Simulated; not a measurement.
LaAlO3 (R-3c, No. 167; start mp-2920; cell taken from a computed entry): smallest direct gap on the k points sampled by level of theory

No measured value is used here.

```csv
level (code),value (eV)
dielectric-dependent PBEsol hybrid,(withheld)
HSE06,5.55
PBE0,6.30
```

### Question
What belongs in the gaps?

### Answer

- dielectric-dependent PBEsol hybrid, value (eV): 5.84

Computed values are for a static lattice. Levels without +SOC have no spin–orbit coupling; where heavier elements are present it shifts gaps, mostly down, and can invert bands.  Values are at the PBEsol cell. The program's density-functional and Hartree–Fock values are scalar-relativistic unless marked +SOC, with PAW data made under PBE.

A start named mp-… is a Materials Project structure, which need not be a measured phase.
